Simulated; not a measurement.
Starting structure for a constructed model of the (110) surface of bcc Nb, a pseudomorphic layer of Os in the host's stacking (bottom of the slab: a bare face, its two planes held).

```yaml
crystal:
  lattice:
    - [2.86732, 0.00000, 0.00000]
    - [-0.95577, 2.70334, 0.00000]
    - [0.00000, 0.00000, 30.50000]
  atoms:
    - { symbol: Nb, position: [0.50000, 0.50000, 0.26321] }
    - { symbol: Nb, position: [0.00000, 0.00000, 0.33997] }
    - { symbol: Nb, position: [0.50000, 0.50000, 0.41673] }
    - { symbol: Nb, position: [0.00000, 0.00000, 0.49349] }
    - { symbol: Nb, position: [0.50000, 0.50000, 0.57025] }
    - { symbol: Nb, position: [0.00000, 0.00000, 0.64700] }
    - { symbol: Os, position: [0.50000, 0.50000, 0.73679] }
```

These are PBE (plane waves to 420 eV, PAW) values and carry that method's errors.

Set-up: 7 atoms, 14.4 Å thick at the start; mesh 14x14x1; 0.1 eV smearing; dipole correction on; 2 atoms held, the rest relaxed; held to the start's symmetry, so lower structures may exist; no spin, no spin-orbit, no U. Held atoms (counted from 1): 1, 2.

Task: Which atoms move most when this structure relaxes, how far, and what energy is gained?

Result: the energy falls by 1.35 eV. It is one candidate, not shown to be the stable structure of the face. Moves over a fifth of the largest (Å, atoms counted from 1):

```tsv
atom	Δx	Δy	Δz
Os7	0.00	0.00	-0.71
```

Path of the relaxation:

| step | E − E_final (eV) | largest force component (eV/Å) |
|---|---|---|
| 1 | 1.352 | 2.344 |
| 2 | 0.563 | 2.140 |
| 3 | 0.107 | 0.809 |
| 4 | 0.018 | 0.261 |
| 5 | 0.001 | 0.035 |
| 6 | 0.000 | 0.008 |
